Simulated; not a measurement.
## BN: energy against strain

BN (layered hexagonal, P6_3/mmc, 8.679 Å³/atom at rest, c along z) under a strain ε along c (axis z), the other axes held. PBEsol-D3(BJ) in a plane-wave DFT program (PAW, default set), 420 eV, 15×15×5 Γ-centred mesh, Fermi-Dirac smearing 0.05 eV; ions are relaxed within the symmetry of each cell.

Here s stands for strain and y for E less E0.

```
strain (%)  E less E0 (meV/atom)
----------  --------------------
-3.00                          ?
-1.20                       0.16
-0.60                       0.05
0.00                        0.00
0.60                        0.03
1.20                        0.15
```

Fit y against s with a parabola, and predict the withheld value at s = -3.00.

Least squares gives y = 0.001 - 0.0067·s + 0.1071·s². Residuals (row less fit): -0.003, 0.006, -0.001, -0.006, 0.003; standard error 0.007 (degrees of freedom: 2). Twice the quadratic coefficient over the volume, 2 × 0.1071 meV × 10⁴ × 0.1602 / 8.679 Å³, is the elastic constant C33 = 40 ± 1.9 GPa. At the withheld row, y = 0.001 - 0.0067 × (-3.0) + 0.1071 × (-3.0)² = 0.985 meV/atom. The calculation gives 0.92 meV/atom, 0.065 meV/atom below the prediction (7.1 % of the range of y in the table). The row lies outside the fitted rows, so this is an extrapolation. From the scatter of the fitted rows alone, a prediction at this place has a standard error of 0.044 meV/atom, so the miss is 1.5 times that.

One order more, fitted to all 11 runs of the series, follows each within 0.01, so the series is smooth. At 1.5 standard errors the miss can come from the small scatter of the fitted rows, magnified by the extrapolation, and doesn't by itself show a higher term. Rows are the converged runs of the series near zero and its far end; series whose fitted rows scatter by over a few per cent of the range, as at a crossing or softening among them, aren't shown in this form. Most that stay on the fit to the last digits aren't either.
